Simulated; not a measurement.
**Several settings converged on WO3 (Pm-3m, 4 atoms in the cell)**

```
CELL_PARAMETERS angstrom
      3.79478     0.00000     0.00000
      0.00000     3.79478     0.00000
      0.00000     0.00000     3.79478
ATOMIC_POSITIONS crystal
  W  0.00000 0.00000 0.00000
  O  0.00000 0.00000 0.50000
  O  0.50000 0.00000 0.00000
  O  0.00000 0.50000 0.00000
```

Base method: LDA (PW92), default PAW files made with PBE (plane waves).

Base settings: basis.ecutwfc = 420 eV; kpoints.mp_grid.grid = 7 7 7; hamiltonian.xc = lda; hamiltonian.pseudopotentials = {kind: paw} (the program's default PAW files); scf.occupations.method = fixed.

Core times come from one kind of shared machine, to one figure; runs under 30 s give none.

**Zone-centre phonons against the mesh**

In this ladder: phonons.method = dfpt; phonons.dielectric = true; phonons.rigid_motions = translations.

Frequencies are those of the unrelaxed cell, without the LO-TO term of polar crystals.

Only quantities that move along the ladder and can be compared are tabulated.

| kpoints.mp_grid.grid | highest zone-centre frequency (cm⁻¹) | lowest optical frequency (cm⁻¹) | core time / last (rough) |
|---|---|---|---|
| 3 3 3 | 494.2 | -279.2 | – |
| 4 4 4 | 546.3 | 87.1 | 0.07 |
| 5 5 5 | 561.9 | 187.9 | 0.08 |
| 6 6 6 | 567.7 | 214.7 | 0.1 |
| 10 10 10 | 571.9 | 232.8 | 0.5 |
| 13 13 13 | 572.1 | 233.7 | 1 |

Coarsest kpoints.mp_grid.grid that holds the lowest optical frequency within 2 cm⁻¹ of the last step, with all finer ones: 10 10 10; the step before is off by 19 cm⁻¹.

Coarsest kpoints.mp_grid.grid that holds the highest zone-centre frequency within 2 cm⁻¹ of the last step, with all finer ones: 10 10 10; the step before is off by 4.4 cm⁻¹.

**The dielectric constant against shifted meshes**

In this ladder: kpoints.mp_grid.shift = 0.5 0.5 0.5; dielectric = true; dielectric.field_mesh = kpoints.

Only quantities that move along the ladder and can be compared are tabulated.

```csv
kpoints.mp_grid.grid,largest Born charge (mean of the diagonal) (e),mean ε∞
3 3 3,11.833,7.237
4 4 4,12.482,8.119
5 5 5,12.841,8.623
6 6 6,13.041,8.934
7 7 7,13.151,9.113
8 8 8,13.213,9.221
10 10 10,13.266,9.323
16 16 16,13.289,9.380
```

Coarsest kpoints.mp_grid.grid that holds the largest Born charge (mean of the diagonal) within 0.05 e of the last step, with all finer ones: 10 10 10; the step before is off by 0.077 e.

Coarsest kpoints.mp_grid.grid that holds the mean ε∞ within 0.5 of the last step, with all finer ones: 6 6 6; the step before is off by 0.76.

On the base run: the starting cell comes from a database of computed structures (which also holds hypothetical and non-ambient phases and stackings), without a prior relaxation at this level. Its lattice was rescaled by up to half a per cent. In the base run, with a pressure of about -4 GPa the cell is away from its equilibrium volume at this level.

Keys are those of the program.
